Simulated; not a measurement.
Worked calculations on one periodic cell of amorphous Ga$_{28}$O$_{42}$: Ga28O42, 70 atoms, volume 880.1 Å³, made by a melt-quench on the CHGNet potential and relaxed with DFT. Computed with PBE, scalar-relativistic without spin-orbit coupling (plane waves to 420 eV, PAW). Sampling: a 2×2×2 Γ-centred mesh; Fermi-Dirac width 0.02 eV; no spin polarisation. The cell is small and was quenched far faster than a real film, so it is one sample of the glass.

Q: What are its mass density and number density?

A: Mass: 28 × 69.723 + 42 × 15.999 = 2624.2 u. With 1 u/Å³ = 1.66054 g/cm³ the density is 2624.2 × 1.66054 / 880.1 = 4.95 g/cm³; the number density is 70 / 880.1 = 0.0795 atoms/Å³.

Total energies at the same level (extrapolated to zero smearing): the glass cell -129769.422 eV at 0.1 GPa; beta Ga2O3, relaxed, -18540.1190 eV for 10 atoms.

Q: How much energy would crystallisation to that phase release at 0 K?

A: Per atom: -129769.422/70 − (-18540.1190/10) = -1853.8489 − (-1854.0119) = +0.163 eV. A formula unit has 5 atoms, so this is 0.815 eV, or 79 kJ/mol (1 eV = 96.485 kJ/mol). Slower cooling tends to lower it.

Q: Count formal charges (Ga +3, O -2). What does the count lead one to expect at the Fermi level, and what does the calculation give?

A: 28 × (+3) + 42 × (-2) = 0. The charges balance, so the anion-derived valence states can be full and a gap can open. The calculation finds a gap of 1.20 eV between the highest filled and lowest empty level on this mesh. The cell has 0 cation-cation bonds.

The cell was scaled and its atoms relaxed again at each volume (the zone centre alone): 853.7 Å³, 2.54 GPa; 880.1 Å³, 0.00 GPa; 906.5 Å³, -2.26 GPa.

Q: Estimate the bulk modulus over this range from B = −dP/d ln V.

A: Between the ends: −(-2.26 − 2.54) / ln(906.5/853.7) = 80 GPa, a mean over the range at 0 K with the atoms relaxed.
